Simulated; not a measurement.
# Point defect Li interstitial in alpha quartz

All values below come from PBE, PAW (plane waves to 420 eV). A supercell of 243 sites (3×3×3 repeats of a cell of 9 atoms) was used; the energies come from a Γ-point sampling of its zone. Site at the start: void with 6O2Si nearest. Energies of charged states are corrected for periodic images (point charge plus alignment at distant sites). Dielectric constants: PBE linear response of the host. Host gap at this level: 5.68 eV. Finite-size and sampling errors can reach tenths of an eV here. PBE underestimates the host's gap, which shifts levels and can delocalise carriers. Spin–orbit coupling is left out. Each state is the lowest found from its start.

Formation energies E_f are given with the Fermi level at the valence-band maximum. Chemical conditions: O-rich (Δμ(Li) = -2.82 eV, bounded by Li2O2 (P6_3/mmc); only phases computed here count, gases as isolated molecules at 0 K); Si-rich (Δμ(Li) = -0.68 eV, bounded by Li2O (Fm-3m); only phases computed here count, gases as isolated molecules at 0 K). Reference phases: Li: bcc Li. Lithium silicates, which are stable against Li2O and quartz, weren't among the phases computed; they would lower Δμ(Li) and raise E_f under both conditions.

The name describes the start; the neighbours show where the atoms ended.

Charges with a result: +1, 0. Others weren't obtained, and one of them could lie lower, also by skipping a charge.

```
charge         moment (μB)  largest move off a lattice site (Å)  neighbours of the last Li atom of the defect at the end (Å)  image correction with alignment (eV)  E_f, O-rich (eV)  E_f, Si-rich (eV)
------  ------------------  -----------------------------------  -----------------------------------------------------------  ------------------------------------  ----------------  -----------------
+1      not spin-polarised                                 0.14             O 1.96, O 1.96, O 1.98, O 1.98, Si 2.59, Si 2.62                                  0.31             -1.53              -3.67
0*                quenched                                 0.14             O 1.97, O 1.97, O 1.98, O 1.98, Si 2.59, Si 2.62                                     –                 –                  –
```

* At this level the carrier isn't localised at the defect: at charge 0 electrons occupy the conduction band. Such a state is shallow or no state of the defect, and this cell gives it no level.

Starting moments that weren't kept: charge 0 began with 1 μB and ended with 0.0.

No other site or start that was run ended lower by more than 0.1 eV.

Flagged in the runs: a host whose relaxation on this sampling wasn't shown to rest, a strain field that reaches the edge of the cell, zone-centre sampling.
